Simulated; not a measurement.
## By hand: energy of the reaction between neutral defects in SiC (4H, P6₃mc)

Subject: the energy of the reaction between neutral defects in SiC (4H, P6₃mc). Reaction: cell B + Si (diamond) → cell A. Negative: the products are lower in energy.

A: a supercell of 72 sites of SiC (4H, P6₃mc) with Mg off the lattice sites (6 C at 2.03–2.40 Å and 6 Si at 2.26–2.47 Å); spin state with PBE: run without spin.

B: a supercell of 72 sites of SiC (4H, P6₃mc) with Mg on a Si site (4 C at 2.06–2.13 Å); spin state with PBE: run without spin.

The program with PAW potentials; structures come from PBE relaxations, nuclei static, no net charge. The program runs with its default PAW set. Other levels take these structures. The lattices are those relaxed with PBE, so at other levels the solids can be strained, which adds to the spread. Larger cells are relaxed from a start prepared with the learned potential CHGNet, on a coarser mesh till forces fall under 0.03 eV/Å, which some starts already meet. A dispersion term (D3(BJ), or D4 for r2SCAN) was computed beside these levels and is taken off wherever the name lacks it. Cell A has symmetry P3m1 within 0.02 Å and got no random move, so less symmetric positions, which may lie lower, weren't tried. Cell B has symmetry P3m1 within 0.02 Å and got no random move, so less symmetric positions, which may lie lower, weren't tried.

Total energies of the cells in eV, at zero smearing width. They compare only within one column; the weights balance every element.

```
cell          atoms  weight           PBE           LDA
------------  -----  ------  ------------  ------------
A: SiC:Mg_i      73      +1  -33854.42928  -32574.01949
B: SiC:Mg_Si     72      −1  -33221.49678  -31967.42890
Si (diamond)      2    −1/2   -1271.61962   -1217.27963
```

PBE: (-33854.42928) − (-33221.49678) − 1/2 × (-1271.61962) = 2.877 eV.

LDA: (-32574.01949) − (-31967.42890) − 1/2 × (-1217.27963) = 2.049 eV.

What follows from the PBE value: Per mole of the reaction as written, 2.877 eV × 96.485 = 277.6 kJ.
